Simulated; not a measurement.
## BaO with two functionals, pressure 2.1 GPa

The reference is BaO in the rock salt structure (space group Fm-3m, No. 225; a = 5.573 Å).

(Cell as relaxed with PBE.)

Levels (PAW): PBE (420 eV, without spin-orbit coupling); PBEsol (420 eV, spin-orbit coupling left out).

Each level relaxes its own structure.

```json
[
 {"base": "volume per atom", "PBE": "21.64 Å³", "PBEsol": "20.68 Å³"},
 {"base": "lattice parameter a", "PBE": "557.3 pm", "PBEsol": "549.0 pm"},
 {"base": "band gap", "PBE": "2.10 eV", "PBEsol": "1.84 eV"}
]
```

The change: a hydrostatic pressure of 2.1 GPa.

```tsv
quantity	PBE	PBEsol
mean gap deformation potential ΔEg/Δln V	+3.2 eV	[?]
electron mass	1.2 mₑ along k, 0.39 mₑ across (at X)	[?]
lattice parameter a	552.1 pm	[?]
```

Problem. What does PBEsol give?

Solution. 
- mean gap deformation potential ΔEg/Δln V, PBEsol: +3.9 eV
- electron mass, PBEsol: 1.2 mₑ along k, 0.38 mₑ across (at X)
- lattice parameter a, PBEsol: 544.3 pm

PBE's mean gap deformation potential ΔEg/Δln V lies 0.7 eV below PBEsol's; PBE's lattice parameter a lies 7.8 pm above PBEsol's (1.4 %). Neither level is exact; PBEsol is the comparison here, not a measurement.

Load acts through the strain it causes; cell and atoms are relaxed under it. Masses are band curvatures over ±0.01 Å⁻¹ around the edge. Along k means along the line from Γ to the band edge. No phonon test of stability was made.
